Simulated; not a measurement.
Base system: SnS2 in the CdI2 type structure (space group P-3m1, No. 164; a = 3.6695 Å, c = 5.8076 Å; layered, stacked along the Cartesian z axis). Axes: x lies along a and z along c of the hexagonal cell.

Perturbation: compressive biaxial strain of 2.63 % in the plane normal to [001], as in epitaxy on a mismatched substrate; the out-of-plane cell vector and the atoms relax.

Levels (PAW, earlier PAW set): PBE-D3(BJ) (420 eV, scalar-relativistic without spin-orbit coupling); r2SCAN (500 eV, scalar-relativistic without spin-orbit coupling).

The geometry is relaxed with PBE-D3(BJ).

| Item | Result |
|---|---|
| PBE-D3(BJ) electron mass | 0.22, 0.60, 0.70 mₑ (off the special points) |
| PBE-D3(BJ) gap character | indirect, k = (0, 0.100, 0.167) in the run's primitive reciprocal basis → L–M (33 % along) |
| PBE-D3(BJ) lowest conduction level above the VBM at special points | L 1.42 eV; M 1.80 eV; K 1.88 eV; Γ 2.18 eV |

Q: What does r2SCAN give at this geometry for the electron mass, gap character and lowest conduction level above the VBM at special points?

A: The electron mass (principal values) changes from 0.22, 0.60, 0.70 mₑ (off the special points) to 0.23, 0.64, 0.70 mₑ (off the special points); the gap character is still indirect, k = (0, 0.100, 0.167) in the run's primitive reciprocal basis → L–M (33 % along); the lowest conduction level above the VBM at special points becomes L 1.75 eV; M 2.10 eV; K 2.20 eV; Γ 2.69 eV (PBE-D3(BJ): L 1.42 eV; M 1.80 eV; K 1.88 eV; Γ 2.18 eV).

Single points use the geometry relaxed with PBE-D3(BJ). Masses are band curvatures over ±0.01 Å⁻¹ around the edge. Whether these cells are dynamically stable was not tested.
